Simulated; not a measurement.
DFT, PBE, plane waves, the program's default PAW files: fcc Cu, atoms displaced (Cu32), 32 atoms. Basis and mesh were picked for this test and aren't claimed converged.

```
Item                                                     Value
-----------------------------  -------------------------------
cell                           7.23, 7.23, 7.23 Å; 90, 90, 90°
distance to the nearest atom                    2.44 to 2.54 Å
task                                              single point
k mesh                                                   3×3×3
hamiltonian.xc                                             pbe
kind of files                                              paw
scf.occupations.method                             fermi_dirac
scf.occupations.width                                   0.1 eV
output.forces                                             true
memory maximum (--max-ram)                             3120MiB
accuracy                                      medium (default)
basis.precision                                 auto (default)
basis.xc_grid                                      2 (default)
scf.eigensolver.kind                            auto (default)
scf.mixing.algorithm                            auto (default)
scf.mixing.preconditioner                       auto (default)
scf.convergence.dr2_threshold            3.77933e-07 (default)
scf.lower_state_search                         light (default)
k-points after symmetry                                     14
bands at the start                                         336
electrons                                                  608
plane waves at Γ                                          7249
cutoff (eV)                                                420
FFT grid                                              50×50×50
symmetry operations                                          1
```

Machine: one whole node, Arm Neoverse V2, 96 cores on 1 socket, no SMT, 1 L3 cache group.

Run on 32 threads, it takes 21 s from launch to exit:

```bash
OMP_NUM_THREADS=32 DFT_TIMINGS=1 dft run --backend cpu --threads 32 --max-ram 3120MiB --events-out run.ndjson --runs-dir run.runs --progress --plain run.yaml
```

From its output:

```
precision: basis.precision auto
Crystal: 32 atoms, lattice volume = 377.933 Å³
Basis set: ecut = 420 eV, 7249 PW (Γ), exchange–correlation on 100×100×100 points (8 copies of the dense FFT grid, shifted against one another)
Bands: 336, of which v1, the nominal top of the filled ones, is band 304 counted from 1 (303 counted from 0)
Symmetry: 1 space group operations
k-points: 14 of 27 (time reversal used)
Initial density: superposition of atomic densities (neutral atoms: chi_scale 0, normalization atom), corrected by the library's trained network
Initial wavefunctions: pseudopotential atomic-orbital guess
Eigensolver: davidson (1 slots)
Real-arithmetic eigensolve: used at k-points that are their own negatives
Memory: 3.05 GiB modelled of 2.77 GiB budget (scf loop, 110 %)
Memory: 1.76 GiB modelled of 2.77 GiB budget (cold-start seed, 64 %)
Memory: 2.34 GiB modelled of 2.77 GiB budget (energy derivatives, 85 %)
all-band conjugate gradients solve this SCF's bands in a leaner and slower form, since memory is short
preconditioner: auto → Kerker
...
── phase timings ───────────────────────
phase                  total
diag                 19.079s
complement_search     0.531s
density               0.416s
forces                0.370s
potential             0.070s
mixing                0.013s
fermi                 0.004s
paw_out               0.004s
xc_out                0.003s
energy                0.002s
energy_assemble       0.002s
hubbard               0.000s
efg                   0.000s
work_function         0.000s
charged_cell          0.000s
Σ                    20.493s
```

Times are wall-clock medians of two to five runs, from launch to exit, with nothing else on the machine. Processes are pinned to neighbouring cores unless said otherwise. The times hold for this build (release build for Arm (Neoverse V2), one process with threads). Scratch files lie in a memory file system.

**Question.** Read the timing block: which change would cut the largest part, on the same cores and with the result kept within 1.0 meV/atom in energy, 10 meV/Å in forces (largest component)?

**Answer.** The largest part is band solves (diag), 89 % of the time from launch to exit. The iterations solve 14 k-points in 1 slot. One change that relieves it (others may too): going from --max-ram 3120MiB to --max-ram 200GiB, one of the fastest among the values tried that keep the result: 21 s to 10 s (2.1× as fast). The largest move is in band solves (diag): 19 s to 9.1 s. The plan models 3 GiB in the first run and 12 GiB in the second, and the runs differ in these notices: shell_response_left_out, slots_ram_shed. What the program resolved moves too: eigensolver slots from 1 to 14. SCF iterations go from 9 to 6; applications of H to a band go from 91631 to 67584. These two results differ by: energy under 0.001 meV/atom, forces (largest component) 0.020 meV/Å. Others tried: --max-ram 19000MiB (10 s); --max-ram 14060MiB (11 s); --max-ram 10400MiB (11 s); --max-ram 7700MiB (12 s); --max-ram 5700MiB (13 s); --max-ram 4220MiB (14 s).

Keys are those of the program.
